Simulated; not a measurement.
zinc blende ZnSe, (110) cell, strained to GaAs (held in plane at the lattice of GaAs) (the substrate's cell is 0.1 % off cubic on its mesh, so the two in-plane strains differ): strain +0.26 and +0.16 % in plane, -0.12 % along the normal after relaxing.

```yaml
crystal:
  lattice:
    - [4.06417, 0.00000, 0.00000]
    - [0.00000, 5.74176, 0.00000]
    - [0.00000, 0.00000, 4.04870]
  atoms:
    - { symbol: Zn, position: [0.00000, 0.00019, 0.00000] }
    - { symbol: Se, position: [0.50000, 0.24981, 0.00000] }
    - { symbol: Zn, position: [0.50000, 0.50019, 0.50000] }
    - { symbol: Se, position: [0.00000, 0.74981, 0.50000] }
```

Methods: PBE (plane waves to 420 eV, PAW); r2SCAN (plane waves to 500 eV, PAW); PBE with spin-orbit coupling (plane waves to 420 eV, PAW); HSE06 (plane waves to 420 eV, PAW); HSE06 with spin-orbit coupling (plane waves to 420 eV, PAW). Geometries and values that name no level are of the first. Values not marked SOC have no spin–orbit coupling; PBE gaps are too small against experiment. Its k-point mesh 8×6×8, Fermi–Dirac width 0.01 eV. HSE06 ran on meshes of its own (5×4×5, 4×3×4); its edges and gaps are taken over the mesh and over extra points off it, mostly where PBE has its edges.

All levels ran on one geometry.

```tsv
level	mesh	gap (eV)	valence edge over the mean potential (eV)	conduction edge (eV)
PBE	8×6×8	1.13	1.36	2.49
r2SCAN	8×6×8	1.70	1.04	2.74
HSE06	5×4×5	?	?	?
PBE+SOC	8×6×8	1.01	1.48	2.49
HSE06+SOC	4×3×4	?	?	?
```

Problem. What belongs in the gaps?

Solution. 
- HSE06, gap (eV): 2.23
- HSE06, valence edge over the mean potential (eV): 0.72
- HSE06, conduction edge (eV): 2.96
- HSE06+SOC, gap (eV): 2.10
- HSE06+SOC, valence edge over the mean potential (eV): 0.86
- HSE06+SOC, conduction edge (eV): 2.97
